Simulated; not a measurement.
A self-consistent single point of the (101) slab of W (cut from a parent of space group no. 229; 6 atoms in the cell) with the unnamed code.

Method: PBE, harder PAW files (source: dft) (plane waves; the unnamed code).

The change in words: lattice scaled in the plane by 1.03. Reference geometry:
```
CELL_PARAMETERS angstrom
      3.10533     0.00000     0.00000
      0.00000     4.39160     0.00000
      0.00000     0.00000    14.48350
ATOMIC_POSITIONS crystal
  W  0.00000 0.75000 0.34522
  W  0.50000 0.25000 0.34522
  W  0.00000 0.25000 0.50000
  W  0.50000 0.75000 0.50000
  W  0.00000 0.75000 0.65478
  W  0.50000 0.25000 0.65478
```

Reference input (self-consistent single point, DFT, PBE, plane waves, harder PAW files (source: dft)): basis.ecutwfc = 760 eV; kpoints.mp_grid.grid = 9 6 1; hamiltonian.xc = pbe; hamiltonian.pseudopotentials = {kind: paw, source: dft}; scf.occupations.method = fermi_dirac; scf.occupations.width = 0.05 eV. This run's input differs from it in these lines:

```diff
@@ -2,4 +2,4 @@
   lattice:
-    - [3.10532800, 0.00000000, 0.00000000]
-    - [0.00000000, 4.39159800, 0.00000000]
+    - [3.19848800, 0.00000000, 0.00000000]
+    - [0.00000000, 4.52334600, 0.00000000]
     - [0.00000000, 0.00000000, 14.48350000]
```

Log, with long lists cut:

```
SCF iter   1: F=—  HF=-107283.725163 eV  |F-HF|=—  |Δ(HF+E_count)|=         —  Δρ=4.90e-2  dr2=1.59e1  ethr=3.10e-3  ⟨swp⟩=5.9  Hψ=7040  notcnv=0  defer=33
all-band conjugate gradients solve this SCF's bands
preconditioner: auto → LDOS
SCF iter   2: F=—  HF=-107281.206919 eV  |F-HF|=—  |Δ(HF+E_count)|=    2.52e0  Δρ=2.24e-2  dr2=6.66e-1  ethr=3.10e-3  ⟨swp⟩=3.5  Hψ=4473  notcnv=0  defer=123
   [... lines left out ...]
SCF iter   7: F=—  HF=-107281.045315 eV  |F-HF|=—  |Δ(HF+E_count)|=   4.42e-5  Δρ=5.64e-5  dr2=1.11e-5  ethr=1.89e-7  ⟨swp⟩=2.2  Hψ=2281  notcnv=0  defer=126
SCF iter   8: F=—  HF=-107281.045359 eV  |F-HF|=—  |Δ(HF+E_count)|=   4.41e-5  Δρ=2.71e-5  dr2=2.74e-6  ethr=6.60e-9  ⟨swp⟩=3.0  Hψ=3746  notcnv=0  defer=126
SCF iter   9: F=—  HF=-107281.045359 eV  |F-HF|=—  |Δ(HF+E_count)|=   4.81e-7  Δρ=8.73e-6  dr2=1.29e-7  ethr=1.63e-9  ⟨swp⟩=2.1  Hψ=3104  notcnv=0  defer=126
SCF iter  10: F=-107281.045359 eV  HF=-107281.045359 eV  |F-HF|=2.33e-10  |Δ(HF+E_count)|=   2.09e-8  Δρ=2.84e-6  dr2=1.23e-8  ethr=5.95e-11  ⟨swp⟩=14.3  Hψ=10041  notcnv=0
SCF 1 converged in 10 iterations: F = -107281.045359 eV  dr2 = 1.23e-8
Free energy (F): -107281.045359 eV
Internal energy: -107280.994144 eV  (E = F + TS)
E sigma→0 (E₀):  -107281.019751 eV
Entropy (-TS):   -0.051215 eV (-8.536 meV/atom)
Fermi energy:    10.026925 eV
--- Forces (eV/Å), atoms counted from 1 ---
  atom   1  W      0.00000000    -0.00000000     0.62158627
  atom   2  W      0.00000000    -0.00000000     0.62158627
  atom   3  W     -0.00000000     0.00000000     0.00000000
  atom   4  W     -0.00000000    -0.00000000     0.00000000
  atom   5  W      0.00000000     0.00000000    -0.62158627
  atom   6  W      0.00000000     0.00000000    -0.62158627
--- Stress (GPa, compression-positive) ---
       -9.838737       0.000000       0.000000
       -0.000000      -7.517712       0.000000
        0.000000       0.000000      -4.268868
  P = ⅓ Tr σ = -7.2084 GPa (-72.084 kbar)
  The stress holds the Pulay correction. Without it, at fixed plane waves, as pw.x and ABINIT print it: P = -7.2129 GPa
```

The run converged in 10 iterations. Against the reference run the free energy rises by 53.4 meV/atom and the largest force goes from 0.001 to 0.622 eV/Å.

The starting cell comes from a database of computed structures (which also holds hypothetical and non-ambient phases and stackings), without a prior relaxation at this level. The slab is cut from that crystal, and its faces are unrelaxed. Its lattice was rescaled in the plane by a random factor within 2.5 % of one. For this run, on top of that: lattice scaled in the plane by 1.03. Spin-orbit coupling is off. Spin polarisation is off.

Cost on one core of a shared machine: roughly 70 s.

Keys are those of the unnamed code.
